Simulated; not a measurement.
Adsorption energy and surface dipole of O on the 1x1 (101) surface of tetragonal ZrO2 (a metastable polymorph) (cut with top plane O), one in a 2x1 cell, started at the site 'top Zr', worked from the runs' numbers; total energies count from the potentials' own zero.

These are r2SCAN, at the PBE geometry (plane waves to 500 eV, PAW) values and carry that method's errors.

Model: 37-atom slab, 7.6 Å thick at the start under the adsorbate (thin: gaps and levels are the slab's own), 3x3x1 mesh, Fermi-Dirac 0.01 eV, dipole correction, single point; on the structure that PBE left under its start's symmetry; spin-polarised, ending with about 2.0 μB a cell; orders that need a larger cell were not tried, no spin-orbit, no U, no dispersion correction. The program's check for a lower electronic state was not made.

```tsv
quantity	value
slab with the adsorbate	-64614.301 eV
clean slab, same cell and mesh	-64050.185 eV
reference, ½ O2(g)	-565.980 eV
area of the cell	46.38 Å²
change of the step from the bottom to the top vacuum level	0.504 eV
```

What is the adsorption energy against this reference?

E(slab + adsorbate) − E(slab) − E(reference) = 1.86 eV, so in this state the adsorbate is less stable than in the reference, at a coverage of 2.16 a nm². The state is a triplet with O on top of a Zr atom, 2.27 Å from the nearest surface O; a closed-shell peroxide, with O bound to a surface O, is another state and may lie lower.

What dipole does adsorption add to the slab along the outward normal (Helmholtz relation, ε₀ = 0.005526 e/(V·Å))?

p = −ε₀·A·ΔV = -0.129 e·Å = -0.62 D; its negative end points to the vacuum, which raises the vacuum level.
